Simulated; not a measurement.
Worked example: self-consistent single point of a (111) slab of Pd (cut from a parent of space group no. 225; 20 atoms in the cell) in the unnamed code.

Computed with PBE, PAW files (plane waves; the unnamed code).

The change in words: lattice scaled in the plane by 1.03; basis.ecutwfc: 420 eV → 250 eV. Reference geometry:
```yaml
crystal:
  lattice:
    - [5.61801, 0.00000, 0.00000]
    - [2.80900, 4.86534, 0.00000]
    - [0.00000, 0.00000, 21.04660]
  atoms:
    - { symbol: Pd, position: [0.83333, 0.83333, 0.28508] }
    - { symbol: Pd, position: [0.33333, 0.33333, 0.28508] }
    - { symbol: Pd, position: [0.83333, 0.33333, 0.28508] }
    - { symbol: Pd, position: [0.33333, 0.83333, 0.28508] }
    - { symbol: Pd, position: [0.50000, 0.50000, 0.39254] }
    - { symbol: Pd, position: [0.00000, 0.00000, 0.39254] }
    - { symbol: Pd, position: [0.50000, 0.00000, 0.39254] }
    - { symbol: Pd, position: [0.00000, 0.50000, 0.39254] }
    - { symbol: Pd, position: [0.16667, 0.16667, 0.50000] }
    - { symbol: Pd, position: [0.66667, 0.66667, 0.50000] }
    - { symbol: Pd, position: [0.16667, 0.66667, 0.50000] }
    - { symbol: Pd, position: [0.66667, 0.16667, 0.50000] }
    - { symbol: Pd, position: [0.83333, 0.83333, 0.60746] }
    - { symbol: Pd, position: [0.33333, 0.33333, 0.60746] }
    - { symbol: Pd, position: [0.83333, 0.33333, 0.60746] }
    - { symbol: Pd, position: [0.33333, 0.83333, 0.60746] }
    - { symbol: Pd, position: [0.50000, 0.50000, 0.71492] }
    - { symbol: Pd, position: [0.00000, 0.00000, 0.71492] }
    - { symbol: Pd, position: [0.50000, 0.00000, 0.71492] }
    - { symbol: Pd, position: [0.00000, 0.50000, 0.71492] }
```

Reference input (self-consistent single point, DFT, PBE, plane waves, PAW files): basis.ecutwfc = 420 eV; kpoints.mp_grid.grid = 6 6 1; hamiltonian.xc = pbe; hamiltonian.pseudopotentials = {kind: paw} (the program's default PAW files); scf.occupations.method = methfessel_paxton; scf.occupations.width = 0.1 eV. This run's input differs from it in these lines:

Unnamed-code input:
```diff
@@ -3,4 +3,4 @@
   lattice:
-    - [5.618012, 0.000000, 0.000000]
-    - [2.809005, 4.865340, 0.000000]
+    - [5.786552, 0.000000, 0.000000]
+    - [2.893275, 5.011300, 0.000000]
     - [0.000000, 0.000000, 21.046600]
@@ -28,3 +28,3 @@
 basis:
-  ecutwfc: 420.0
+  ecutwfc: 250.0
 kpoints:
```

Output, abridged:

```
SCF iter   1: F=—  HF=-139451.091309 eV  |F-HF|=—  |Δ(HF+E_count)|=         —  Δρ=1.30e-1  dr2=1.30e2  ethr=3.10e-3  ⟨swp⟩=5.0  Hψ=5124  notcnv=0  defer=60
all-band conjugate gradients solve this SCF's bands
preconditioner: auto → LDOS
SCF iter   2: F=—  HF=-139459.331655 eV  |F-HF|=—  |Δ(HF+E_count)|=    8.24e0  S|Δr|=    0.00e0  Δρ=1.48e-1  dr2=1.41e2  ethr=3.10e-3  ⟨swp⟩=3.0  Hψ=3888  notcnv=0  defer=158
   [... lines left out ...]
SCF iter  12: F=—  HF=-139425.233782 eV  |F-HF|=—  |Δ(HF+E_count)|=   1.65e-6  S|Δr|=    0.00e0  Δρ=1.55e-5  dr2=2.97e-6  ethr=3.09e-9  ⟨swp⟩=1.4  Hψ=1346  notcnv=0  defer=171
SCF iter  13: F=—  HF=-139425.233783 eV  |F-HF|=—  |Δ(HF+E_count)|=   3.73e-7  S|Δr|=    0.00e0  Δρ=5.77e-6  dr2=5.61e-7  ethr=8.24e-10  ⟨swp⟩=1.9  Hψ=1515  notcnv=0  defer=171
SCF iter  14: F=-139425.233783 eV  HF=-139425.233783 eV  |F-HF|=2.57e-8  |Δ(HF+E_count)|=   2.99e-8  S|Δr|=    0.00e0  Δρ=1.36e-6  dr2=1.08e-8  ethr=2.78e-11  ⟨swp⟩=11.9  Hψ=7421  notcnv=0
SCF 1 converged in 14 iterations: F = -139425.233783 eV  dr2 = 1.08e-8
Stability not checked (fill_not_monotonic)
Free energy (F): -139425.233783 eV
Internal energy: -139425.207973 eV  (E = F + TS)
E sigma→0 (E₀):  -139425.227330 eV
Entropy (-TS):   -0.025810 eV (-1.291 meV/atom)
Fermi energy:    6.731704 eV
--- Forces (eV/Å), atoms counted from 1 ---
  atom   1  Pd    -0.00000000     0.00000000     0.17161434
  atom   2  Pd     0.00000000     0.00000000     0.17161434
  atom   3  Pd     0.00000000     0.00000000     0.17161434
  atom   4  Pd     0.00000000     0.00000000     0.17161434
   [... lines left out ...]
  atom  20  Pd    -0.00000000    -0.00000000    -0.17161434
--- Stress (GPa, compression-positive) ---
       -6.230255       0.000000       0.000000
        0.000000      -6.230255       0.000000
       -0.000000       0.000000      -2.485035
  P = ⅓ Tr σ = -4.9818 GPa (-49.818 kbar)
  The stress holds the Pulay correction. Without it, at fixed plane waves, as pw.x and ABINIT print it: P = -55.1503 GPa
```

The run converged in 14 iterations. Against the reference run the free energy rises by 1.41 eV/atom and the largest force goes from 0.098 to 0.194 eV/Å.

The starting cell comes from a database of computed structures (which also holds hypothetical and non-ambient phases and stackings), without a prior relaxation at this level. The slab is cut from that crystal, and its faces are unrelaxed. Its lattice was rescaled in the plane by a random factor within 2.5 % of one. For this run, on top of that: lattice scaled in the plane by 1.03. Spin polarisation is off. The cutoff lies below the one recommended for these files: nearly all of the rise in energy is basis-set error from the lower cutoff, not the cost of the strain, and the change in the forces mixes both effects.
